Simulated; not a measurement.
**BaTiO3, alloy series**

The reference is BaTiO$_{3}$ (space group P4mm, No. 99; a = 3.973 Å, c = 4.112 Å).

The other end (x = 1) is BaCaO3 (space group P4mm, No. 99; ferromagnetic; a hypothetical phase, not in the database extracts checked): 17.83 Å³/atom, gap zero; this end may not be an ambient phase.

Ca replaces a fraction x of Ti, with no oxygen vacancies to balance the charge. Ca²⁺ in place of Ti⁴⁺ therefore leaves two holes per Ca, mainly in O 2p states, and these holes give the moments. The mixed cells are hypothetical; real Ca on the Ti site is usually compensated by oxygen vacancies. Each mixed row is one relaxed cell, labelled by x, atoms in the cell and starting space group. The Amm2 cell and arrangement B have the same Ca/Ti order, in columns: the first relaxed to a non-polar P4/mmm structure, while B stayed polar (P4mm) and is lower in energy. Their difference in volume thus comes from the polar distortion, not from the cation order. Arrangement A, with Ca and Ti in alternating layers, also relaxed to non-polar P4/mmm.

Computed with Kohn–Sham DFT with the r2SCAN functional, run with PAW and 500 eV plane waves, without spin-orbit coupling, earlier PAW set.

Notes on the quantities. deviation of the volume from the linear: from the linear (Vegard-type) interpolation between BaTiO3 and BaCaO3.

```tsv
case	deviation of the volume from the linear	largest site moment	density
base	–	0.00 μB	5.97 g/cm³
x(Ca) = 0.5, 10 atoms, Amm2	-3.3 %	0.46 μB	5.11 g/cm³
x(Ca) = 0.5, 10 atoms, P4mm (arrangement A)	-4.1 %	0.57 μB	5.15 g/cm³
x(Ca) = 0.5, 10 atoms, P4mm (arrangement B)	-0.9 %	0.46 μB	4.99 g/cm³
```

The magnetic state is the one reached from the starting moments; the real material's order can differ, and small cells can't hold many antiferromagnetic ones. Each cell is one ordered arrangement of few atoms, which overstates ordering effects compared with a random alloy. Whether these cells are dynamically stable was not tested. No Hubbard U is applied, and correlation can decide whether such a compound is a metal. Spin-polarised in the final run: Ba2CaTiO6 and BaCaO3; the other runs are not.
